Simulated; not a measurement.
The parent structure is CrI$_{3}$ in the BiI3 type structure (space group R-3, No. 148; a = 6.656 Å, c = 18.623 Å (hexagonal axes); ferromagnetic; layered, stacked along the Cartesian z axis).

Structures relaxed with PBEsol-D3(BJ) (PAW, no spin-orbit coupling).

Base:

Simulated powder pattern, Co Kα, λ = 1.79026 Å (kinematic, ideal powder, no thermal factors, no anomalous dispersion; the 10 strongest lines at most, above 2 %, up to 2θ = 90°):

```csv
2θ (°),I/Imax (%),hkl
31.21,11,(110)
33.52,19,(006)
35.54,100,(2 -1 3)
46.45,26,(2 -1 6)
55.54,23,(300)
61.25,21,(119)
66.45,16,(036)
67.69,15,(223)
75.24,6.0,(226)
87.31,8.3,(4 -2 9)
```

The change: full substitution Cr → W, then cell and atoms are relaxed without spin polarisation (non-magnetic WI3).

Question: How do the reflections move or split?

Answer: 
Simulated powder pattern, Co Kα, λ = 1.79026 Å (kinematic, ideal powder, no thermal factors, no anomalous dispersion; the 10 strongest lines at most, above 2 %, up to 2θ = 90°):

```tsv
2θ (°)	I/Imax (%)	hkl
15.97	25	(003)
19.48	8.7	(101)
21.58	8.5	(012)
36.63	100	(2 -1 3)
46.63	51	(116)
58.44	29	(300)
60.42	23	(119)
70.98	15	(223)
77.88	12	(4 -2 6)
89.03	8.2	(4 -2 9)
```

The indices refer to each structure's own conventional cell; one index is shown for lines that coincide.

The WI3 pattern holds for the non-magnetic state only: a magnetic state, which W with its three d electrons may prefer, could have another cell and so other line positions. For CrI3, magnetic orders other than the ferromagnetic one were not ruled out. Whether these cells are dynamically stable was not tested. As relaxed here, WI3 is a hypothetical phase, not in the database extracts checked. The program warned that a D3 coordination switch lies within reach, so dispersion energies are less smooth here.
